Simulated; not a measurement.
Consider this model of amorphous Si36O84 on silicon (001). Atoms 1 to 56 are the crystal's; the lateral cell is the crystal's, and c was relaxed.

```
O21Si23
1.0
   10.93973     0.00000     0.00000
    0.00000    10.93973     0.00000
    0.00000     0.00000    24.88850
Si O
92 84
Direct
  0.01642   0.96362   0.00590
  0.20350   0.25902   0.02304
  0.05383   0.40325   0.05103
  0.18944   0.78723   0.03777
  0.50211   0.01136   0.00649
  0.67367   0.27542   0.99593
  0.48621   0.47232   0.01704
  0.77276   0.71882   0.00906
  0.12633   0.09949   0.07114
  0.36153   0.36023   0.07387
  0.13084   0.60172   0.07760
  0.38167   0.86977   0.06156
  0.62018   0.13467   0.06508
  0.86264   0.47170   0.03796
  0.61582   0.62233   0.05947
  0.87913   0.86439   0.06359
  0.02751   0.25440   0.12415
  0.26944   0.99467   0.12141
  0.00583   0.74849   0.12305
  0.26629   0.50021   0.13248
  0.50013   0.24566   0.12485
  0.76052   0.00647   0.11589
  0.50849   0.74955   0.11750
  0.75447   0.51958   0.11763
  0.14310   0.37385   0.18568
  0.38892   0.11314   0.18132
  0.13618   0.87717   0.17454
  0.39286   0.63114   0.17969
  0.63067   0.38528   0.16902
  0.88237   0.13561   0.17496
  0.64162   0.86917   0.17062
  0.88254   0.62894   0.17969
  0.00930   0.99972   0.23159
  0.25980   0.23484   0.23481
  0.01717   0.51389   0.23523
  0.26836   0.76514   0.23020
  0.52532   0.98492   0.23048
  0.76696   0.28255   0.22435
  0.50976   0.49462   0.23139
  0.75557   0.74786   0.23504
  0.12778   0.12031   0.29292
  0.39939   0.34512   0.28612
  0.14121   0.65371   0.28569
  0.39441   0.87816   0.28908
  0.66507   0.18744   0.29583
  0.87702   0.40348   0.28558
  0.63338   0.61155   0.28705
  0.88645   0.87195   0.28854
  0.95400   0.23513   0.33110
  0.30825   0.04324   0.33890
  0.01920   0.76614   0.34902
  0.25910   0.54235   0.34422
  0.48030   0.19328   0.34476
  0.80458   0.99619   0.35491
  0.49075   0.71657   0.33939
  0.69752   0.44311   0.33946
  0.13991   0.06895   0.74145
  0.42631   0.22421   0.56237
  0.71894   0.48173   0.68598
  0.57390   0.12448   0.45968
  0.66610   0.56458   0.56876
  0.35296   0.92344   0.44764
  0.87805   0.10379   0.71918
  0.63495   0.86701   0.42738
  0.91219   0.56499   0.86580
  0.27392   0.37768   0.85976
  0.80542   0.34414   0.77345
  0.84860   0.12609   0.92823
  0.26546   0.92978   0.83610
  0.06293   0.57894   0.43009
  0.68849   0.90044   0.71869
  0.02800   0.06701   0.62566
  0.35462   0.86184   0.55951
  0.70624   0.67226   0.78171
  0.93970   0.33606   0.45155
  0.69720   0.89821   0.92317
  0.50418   0.77757   0.85085
  0.70065   0.43936   0.46319
  0.98312   0.34102   0.85721
  0.49274   0.08029   0.73043
  0.51471   0.29869   0.66984
  0.32625   0.26864   0.75381
  0.10291   0.77382   0.91028
  0.33800   0.61654   0.92582
  0.44960   0.45693   0.51297
  0.87229   0.95071   0.55013
  0.28113   0.67300   0.48522
  0.29854   0.03244   0.64098
  0.98908   0.93942   0.44493
  0.02633   0.13801   0.51815
  0.63339   0.84147   0.59751
  0.32175   0.14901   0.92147
  0.16314   0.83177   0.85627
  0.00353   0.66903   0.88880
  0.06414   0.85949   0.39995
  0.66664   0.95924   0.37067
  0.94117   0.15263   0.66232
  0.49779   0.87768   0.57590
  0.48719   0.14260   0.51643
  0.37464   0.31195   0.69481
  0.78883   0.36622   0.00511
  0.17527   0.51631   0.39751
  0.29266   0.40462   0.32605
  0.32481   0.77664   0.44153
  0.42146   0.16196   0.77617
  0.72020   0.19333   0.94479
  0.56997   0.68045   0.80957
  0.71585   0.49607   0.40319
  0.83023   0.40064   0.70899
  0.70341   0.60058   0.72540
  0.96842   0.93985   0.60342
  0.21578   0.20444   0.96039
  0.30070   0.51411   0.88174
  0.28090   0.00268   0.40288
  0.42835   0.09079   0.95927
  0.12809   0.35144   0.87087
  0.76108   0.77247   0.94610
  0.99749   0.05086   0.75321
  0.79775   0.98857   0.69972
  0.73541   0.51127   0.62211
  0.55732   0.40162   0.47399
  0.88773   0.01230   0.40927
  0.39040   0.55268   0.97918
  0.21503   0.69918   0.94183
  0.73761   0.52953   0.51345
  0.58544   0.41636   0.69141
  0.38608   0.61462   0.35686
  0.27484   0.04207   0.87941
  0.64194   0.05498   0.26116
  0.61086   0.86796   0.87193
  0.52394   0.28232   0.60545
  0.79768   0.99789   0.90109
  0.81019   0.14542   0.33154
  0.44331   0.70432   0.90114
  0.31520   0.95232   0.51031
  0.57342   0.17177   0.69357
  0.81009   0.62487   0.82672
  0.49080   0.20012   0.41082
  0.49932   0.95869   0.44310
  0.92158   0.22688   0.88932
  0.39470   0.86036   0.82457
  0.57931   0.97169   0.75173
  0.31189   0.72368   0.54588
  0.13313   0.65389   0.47850
  0.97414   0.27157   0.39453
  0.96208   0.34485   0.79346
  0.97248   0.65239   0.38840
  0.33418   0.14235   0.60142
  0.79483   0.32196   0.46601
  0.02802   0.27549   0.49701
  0.15303   0.04433   0.67067
  0.52147   0.52582   0.56277
  0.97323   0.47904   0.45592
  0.73533   0.93380   0.57263
  0.21753   0.97437   0.77686
  0.30768   0.38012   0.79572
  0.36261   0.34566   0.53569
  0.80010   0.19313   0.75580
  0.86456   0.59789   0.99927
  0.27561   0.90365   0.61202
  0.61214   0.94068   0.97356
  0.36089   0.54848   0.47962
  0.07902   0.04158   0.47362
  0.67251   0.71049   0.57537
  0.19079   0.20625   0.74655
  0.63157   0.84293   0.66351
  0.94140   0.08473   0.97611
  0.35939   0.27011   0.88590
  0.92292   0.87154   0.49803
  0.04416   0.88014   0.94709
  0.55965   0.75501   0.39495
  0.38405   0.01980   0.69292
  0.55835   0.36691   0.97976
  0.88589   0.09556   0.53324
  0.74783   0.80865   0.76295
  0.09764   0.13562   0.57676
```

Level of theory: PBE, scalar-relativistic without spin-orbit coupling (plane waves to 420 eV, PAW).

The film was packed at random, melted and quenched on the CHGNet potential while the crystal's atoms were held, annealed with the faces free, and all was then relaxed with DFT. O atoms were pushed apart under 1.9 Å during the dynamics, to hinder bonds among them. The hot cell started wider than the set density and was brought back towards it in steps. It is the lowest in DFT energy of 4 quenches. It is a model cell: composition and starting density were chosen by hand. No dispersion term was used.

Cut-offs for bonds: Si-Si 2.60 Å, Si-O 2.10 Å, O-O 1.58 Å. Two cations that share two anions don't count as bonded, nor two that share one unless they lie closer than Si-Si 2.38 Å.

Task: Which bonds join crystal and film, and how many per nm² of interface (two interfaces a cell)?

Result: Si-O: 33 (13.8 per nm²).

Task: Give the coordination and bond lengths of the film's atoms.

Result: 
- Mean coordination of Si by anions: 3.83 (1 with 2, 4 with 3, 31 with 4); 2 close contacts or bonds to cations besides
- Mean coordination of O: 2.04 (81 with 2, 3 with 3)
- Mean Si-O bond: 1.645 Å (spread 0.052 Å)
- Mean Si-Si bond: 2.579 Å (spread 0.000 Å)
- Bond angle at Si: mean 108.9°, spread 5.7°
- Bond angle at O: mean 136.3°, spread 15.3°

Task: How many Si atoms have 0, 1, 2, 3 and 4 or more oxygen neighbours?

Result: 0: 38, 1: 6, 2: 10, 3: 7, 4: 31.
